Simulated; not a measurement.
A run: a single point on IrO2, its geometry relaxed with PBE; r2SCAN, PAW, 500 eV (spin-orbit coupling left out), earlier PAW set.

Input:

Input:
```yaml
crystal:
  lattice:
    - [4.5293107594, 0, 0]
    - [0, 4.5293107594, 0]
    - [0, 0, 3.1799115914]
  atoms:
    - { symbol: Ir, position: [0, 0, 0] }
    - { symbol: Ir, position: [0.5, 0.5, 0.5] }
    - { symbol: O, position: [0.308440056, 0.308440056, 0] }
    - { symbol: O, position: [0.808440056, 0.191559944, 0.5] }
    - { symbol: O, position: [0.191559944, 0.808440056, 0.5] }
    - { symbol: O, position: [0.691559944, 0.691559944, 0] }
basis: { ecutwfc: 500, ecutrho_ratio: 4, xc_grid: 4, fft_grid_basis: typed }
kpoints: { mp_grid: { grid: [10, 10, 15] } }
hamiltonian:
  xc: r2scan
  dispersion: none
  pseudopotentials: { paw: { folder: ./paw }, kind: paw }
scf: { occupations: { method: fermi_dirac, width: 0.05 }, convergence: { dr2_threshold: 0.0000000006 } }
output: { forces: true, stress: true }
checkpoint: { write: state.ck, write_every: 1000 }
```

Output (explanatory and most iteration lines left out):

```
Pseudopotential: Ir, paw, valence charge 17
Pseudopotential: O, paw, valence charge 6
Crystal: 6 atoms, lattice volume = 65.235 Å³
Basis set: ecut = 500 eV, 1647 PW (Γ), exchange–correlation on 144×144×96 points (64 copies of the dense FFT grid, shifted against one another)
Bands: 35, of which v1, the nominal top of the filled ones, is band 29 counted from 1 (28 counted from 0)
Symmetry: 16 space group operations
Space group: P42/mnm (ITA 136), of the structure as read, at distance tolerance 4.0e-5 Å
k-points: 168 of 1500
Functional: x = r2scan, c = r2scan; τ floored in thin density (d = 2e-4 eV/Å³)
SCF iter   1: F=—  HF=-26169.034093 eV  |F-HF|=—  |Δ(HF+E_count)|=         —  Δρ=9.35e-2  dr2=2.05e0  dr2_τ=4.59e-1  ethr=3.10e-3  ⟨swp⟩=6.0  Hψ=22413  notcnv=0
SCF iter   2: F=—  HF=-26169.501433 eV  |F-HF|=—  |Δ(HF+E_count)|=   4.67e-1  Δρ=5.44e-2  dr2=6.14e-1  dr2_τ=6.08e-2  ethr=3.10e-3  ⟨swp⟩=2.0  Hψ=7982  notcnv=0  defer=121
SCF 1 converged in 10 iterations: F = -26169.683513 eV  dr2 = 8.27e-11
SCF converged after 10 iterations
Free energy (F): -26169.683513 eV
Internal energy: -26169.659116 eV  (E = F + TS)
E sigma→0 (E₀):  -26169.671314 eV
Entropy (-TS):   -0.024397 eV (-4.066 meV/atom)
Fermi energy:    13.643593 eV
--- Forces (eV/Å), atoms counted from 1 ---
  atom   1  Ir     0.00000000    -0.00000000     0.00000000
  atom   2  Ir     0.00000000     0.00000000     0.00000000
  atom   3  O      0.01387176     0.01387176     0.00000000
  atom   4  O      0.01387176    -0.01387176     0.00000000
  atom   5  O     -0.01387176     0.01387176     0.00000000
  atom   6  O     -0.01387176    -0.01387176     0.00000000
--- Stress (GPa, compression-positive) ---
       -6.504942       0.000000       0.000000
        0.000000      -6.504942       0.000000
        0.000000       0.000000      -7.380057
  P = ⅓ Tr σ = -6.7966 GPa (-67.966 kbar)
```

Single points use the geometry relaxed with PBE. Stability against distortions was not tested. No Hubbard U is applied, and correlation can decide whether such a compound is a metal. The final runs are not spin-polarised. The cell is IrO$_{2}$ in the rutile structure (space group P4_2/mnm, No. 136).
